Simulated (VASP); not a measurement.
**NbN: stress against strain**

NbN (rock salt, Fm-3m, 10.484 Å³/atom and stress up to 0.05 GPa in the relaxed cell, cube axes along x, y and z) under an equal strain ε along x and y, with z held. PBEsol in VASP (plane waves, PAW), 600 eV, 18×18×18 Γ-centred mesh, Methfessel-Paxton smearing 0.10 eV; ions are relaxed, or left where forces stay under 0.02 eV/Å, within the symmetry of each cell. Stress is positive for a compressed cell.

Here s stands for strain and y for stress xx.

| strain (%) | stress xx (GPa) |
|---|---|
| -3.00 | ? |
| -1.50 | 14.13 |
| -1.00 | 9.05 |
| -0.50 | 4.34 |
| 0.00 | -0.05 |
| 0.50 | -4.16 |
| 1.00 | -8.01 |
| 1.50 | -11.65 |

Q: Using a straight line, estimate the missing y at s = -3.00 from the other rows, showing the fit.

A: Means: s 0, y 0.521. About the means, the sum of products is -59.980 and the sum of squares of s is 7.0000; the slope is their ratio. Least squares gives y = 0.521 - 8.5686·s. Residuals (row less fit): 0.756, -0.040, -0.465, -0.571, -0.397, 0.038, 0.682; standard error 0.590 (degrees of freedom: 5). The slope gives the elastic constants C11 + C12 = about 860 GPa. At the withheld row, y = 0.521 - 8.5686 × (-3.0) = 26.227 GPa. The calculation gives 31.54 GPa, 5.313 GPa above the prediction (12.3 % of the range of y in the table). The row lies outside the fitted rows, so this is an extrapolation. From the scatter of the fitted rows alone, a prediction at this place has a standard error of 0.919 GPa, so the miss is 5.8 times that.

A polynomial of degree 2 through the 12 other runs of the series gives 30.99 there, so most of the miss is curvature that the fit leaves out. In a metal these values are sensitive to mesh and smearing; energies are taken to zero smearing, stresses follow the free energy. The runs aren't spin-polarised. NbN is here the cubic δ form, which competes with hexagonal ones. For NbN: vASP warned that the highest band is occupied, so more bands are needed. Rows are the converged runs of the series near zero and its far end, less any whose ions stayed unrelaxed beside relaxed ones; series whose fitted rows scatter by over a few per cent of the range, as at a crossing or softening among them, aren't shown in this form. Most that stay on the fit to the last digits aren't either.
